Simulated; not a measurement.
Rock-salt PrN, treated with r²SCAN+rVV10 (PAW).

Numerical settings: plane-wave cutoff 500 eV, 14×14×14 k mesh, Fermi–Dirac smearing 0.05 eV, spin-polarised with parallel moments, scalar-relativistic PAW data made under PBE.

Computed at the level's own relaxed cell.

Problem. Estimate the equilibrium volume per atom and lattice constant a that the calculation returns.

Solution. 
* **equilibrium volume per atom**: 16.38 Å³/atom
* **lattice constant a**: 5.079 Å

Note: the magnetic order was assumed, not searched for or taken from measurement; the 4f shell is treated without U or exact exchange, so its levels and filling can be wrong.

Spin–orbit coupling is not included.

The computed numbers hold no vibrational or temperature effects.

Cost on a shared machine: roughly 110 core-seconds.

The program is a first-principles code.
